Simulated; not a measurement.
# Unnamed-code run on KMgH3 (P4mm, 5 atoms in the cell): self-consistent single point

Method of the run: PBEsol, default PAW files made with PBE (plane waves; the unnamed code).

The input file:

Unnamed-code input:
```yaml
crystal:
  lattice:
    - [3.968160, 0.000000, 0.000000]
    - [0.000000, 3.968160, 0.000000]
    - [0.000000, 0.000000, 3.968160]
  atoms:
    - { symbol: K, position: [0.000000, 0.000000, 0.012600] }
    - { symbol: Mg, position: [0.500000, 0.500000, 0.500000] }
    - { symbol: H, position: [0.500000, 0.000000, 0.500000] }
    - { symbol: H, position: [0.000000, 0.500000, 0.500000] }
    - { symbol: H, position: [0.500000, 0.500000, 0.000000] }
basis:
  ecutwfc: 420.0
kpoints:
  mp_grid:
    grid: [6, 6, 6]
hamiltonian:
  xc: pbesol
  pseudopotentials:
    kind: paw
scf:
  occupations:
    method: fixed
output:
  forces: true
  eigenvalues: true
  stress: true
```

Output, abridged:

```
WARN dft: RAYON_NUM_THREADS=1 ignored (pool sized by the plan → 1); use --threads N
Pseudopotentials: kind: paw
Pseudopotential: K, paw, valence charge 9
Pseudopotential: Mg, paw, valence charge 10
Pseudopotential: H, paw, valence charge 1
Crystal: 5 atoms, lattice volume = 62.484 Å³
Basis set: ecut = 420 eV, 1213 PW (Γ), exchange–correlation on 54×54×54 points (8 copies of the dense FFT grid, shifted against one another)
Bands: 16, of which v1, the nominal top of the filled ones, is band 11 counted from 1 (10 counted from 0)
Symmetry: 8 space group operations
Space group: P4mm (ITA 99), of the structure as read, at distance tolerance 4.0e-5 Å
k-points: 40 of 216 (time reversal used)
PAW frozen core: K, regenerated for the run's functional, and the local potential with it
PAW frozen core: Mg, regenerated for the run's functional, and the local potential with it
Initial density: superposition of atomic densities (neutral atoms: chi_scale 0, normalization atom), corrected by the library's trained network
Initial wavefunctions: pseudopotential atomic-orbital guess
Eigensolver: davidson
Functional: x = pbesol(κ = 0.804, μ = 0.12345679012345678), c = pbesol(β = 0.046)
SCF iter   1: F=—  HF=-3476.414288 eV  |F-HF|=—  |Δ(HF+E_count)|=         —  Δρ=6.99e-3  dr2=2.37e-2  ethr=1.77e-3  ⟨swp⟩=4.8  Hψ=2966  notcnv=0  defer=96
all-band conjugate gradients solve this SCF's bands
preconditioner: auto → Resta (q_TF=auto, 2.293 Å⁻¹)
SCF iter   2: F=—  HF=-3476.406664 eV  |F-HF|=—  |Δ(HF+E_count)|=   7.62e-3  Δρ=3.13e-3  dr2=5.16e-3  ethr=1.08e-4  ⟨swp⟩=1.8  Hψ=1048  notcnv=0  defer=108
SCF iter   3: F=—  HF=-3476.404965 eV  |F-HF|=—  |Δ(HF+E_count)|=   1.70e-3  Δρ=2.51e-4  dr2=2.30e-5  ethr=2.34e-5  ⟨swp⟩=2.0  Hψ=822  notcnv=0  defer=118
SCF iter   4: F=—  HF=-3476.405012 eV  |F-HF|=—  |Δ(HF+E_count)|=   4.78e-5  Δρ=7.60e-5  dr2=2.31e-6  ethr=1.04e-7  ⟨swp⟩=2.0  Hψ=1040  notcnv=0  defer=78
SCF iter   5: F=—  HF=-3476.405012 eV  |F-HF|=—  |Δ(HF+E_count)|=   7.97e-7  Δρ=1.58e-5  dr2=1.26e-7  ethr=1.05e-8  ⟨swp⟩=2.0  Hψ=1033  notcnv=0  defer=82
SCF iter   6: F=-3476.405012 eV  HF=-3476.405012 eV  |F-HF|=2.13e-9  |Δ(HF+E_count)|=   3.56e-9  Δρ=2.10e-6  dr2=2.06e-9  ethr=4.55e-10  ⟨swp⟩=8.6  Hψ=3506  notcnv=0
SCF 1 converged in 6 iterations: F = -3476.405012 eV  dr2 = 2.06e-9
SCF converged after 6 iterations
Free energy (F): -3476.405012 eV
Harris-Foulkes:  -3476.405012 eV  (|F-HF|=2.13e-9)
Internal energy: -3476.405012 eV  (E = F + TS)
E sigma→0 (E₀):  -3476.405012 eV
Fermi energy:    3.377388 eV
--- Per-component energies (eV) ---
  E_band       = -463.884327
  E_kinetic    = 370.840465
  E_local      = -2234.588373  (includes V_loc(G=0)·N_el)
  E_nonlocal   = 113.429779
  E_hartree    = 790.169454
  E_xc         = -189.436458
  E_vxc        = -236.480412  (∫ρ·V_xc dr)
  E_paw        = -1044.129714  (= ΣΔE_a)
  E_vpaw       = -57.421858  (= ΣTr[D̂ρ^β])
  E_aug_tail   = -0.003530  (compensation charges beyond the density's cutoff)
  E_ewald      = -1282.853382
  E_core_change = 0.166747  (= ΣΔE_core)
  E_smearing   = -0.000000  (= −TS)
  E_closure    = 0.000000  (closes the sum)
  Σ components = -3476.405012   (vs F -3476.405012, Δ=0.00e0)
--- Forces (eV/Å), atoms counted from 1 ---
  atom   1  K      0.00000000     0.00000000    -0.11639100
  atom   2  Mg    -0.00000000     0.00000000     0.05869847
  atom   3  H     -0.00000000     0.00000000     0.01456352
  atom   4  H      0.00000000     0.00000000     0.01456352
  atom   5  H     -0.00000000     0.00000000     0.02856464
  max |Σ_I F_I| component: 8.41e-7 eV/Å
--- Stress (GPa, compression-positive) ---
        0.257413       0.000000      -0.000000
        0.000000       0.257413       0.000000
       -0.000000       0.000000       0.255284
  P = ⅓ Tr σ = 0.2567 GPa (2.567 kbar)
  The stress holds the Pulay correction. Without it, at fixed plane waves, as pw.x and ABINIT print it: P = 0.1725 GPa
--- Band table (eV; the first three rows and the last of 40) ---
  k-point 0: bands = ["-70.4534", "-37.3955", "-37.3955", "-37.3954", "-25.4132", "-8.9407", "-8.9405", "-8.9405", "-2.3217", "2.8691", "2.8734", "9.1411", "9.1559", "9.1559", "11.4912", "11.5045"]
  k-point 1: bands = ["-70.4534", "-37.3959", "-37.3954", "-37.3954", "-25.4094", "-9.0183", "-8.9344", "-8.9344", "-2.0421", "2.4330", "2.9807", "9.0338", "9.0338", "9.3248", "10.7515", "11.7798"]
  k-point 2: bands = ["-70.4534", "-37.3969", "-37.3954", "-37.3954", "-25.4017", "-9.1664", "-8.9221", "-8.9221", "-1.2911", "1.3644", "3.2322", "8.7816", "8.7816", "9.6025", "10.1458", "12.3543"]
  k-point 39: bands = ["-70.4533", "-37.3972", "-37.3972", "-37.3972", "-25.3704", "-9.1014", "-9.1014", "-9.1011", "1.1820", "1.1820", "1.1824", "5.7615", "8.9797", "8.9797", "8.9845", "13.6835"]
```

The run converged in 6 iterations.

The starting cell comes from a database of computed structures (which also holds hypothetical and non-ambient phases and stackings), without a prior relaxation at this level. Its lattice was rescaled by up to half a per cent. One atom was moved a little off its site on purpose. The unnamed code's pressure includes its estimate of the finite-basis (Pulay) stress.
